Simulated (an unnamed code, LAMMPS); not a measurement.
**Random Si-Ge alloy, 5x5x5 cubic cells, lattice parameter by Vegard's rule**

Cell 27.55 × 27.55 × 27.55 Å, Si863Ge137, 1000 atoms. Prepared with Tersoff's 1989 multicomponent potential (SiCGe.tersoff) (LAMMPS): minimisation of the atoms, with the cell held fixed here and in the DFT steps. This cell is stretched for the Tersoff potential (pressure −2.4 GPa) and nearly free of stress in PBE (−0.35 GPa).

That structure was relaxed on with PBE, support functions at accuracy medium on the grid of 370 eV run with the unnamed code. Basis: localised support functions (accuracy medium) on a full density matrix. k-points: zone centre alone; occupations: Fermi-Dirac, 0.020 eV; spin polarisation not allowed. Spin-orbit coupling is left out.

Task: What does DFT change in the classical structure?

Result: The energy falls by 0.2 meV an atom over 2 steps; atoms move by 0.008 Å root mean square, 0.02 Å at most. The relaxation is a short one: force components of up to about 0.02 eV/Å are left on some atoms, so the shifts to the full PBE minimum can differ noticeably from these.
```
quantity                                                     classical minimum  after DFT steps
-----------------------------------------------------------  -----------------  ---------------
4-fold atoms (%)                                                         100.0            100.0
spread of bond angles (°)                                                  0.7              0.8
```
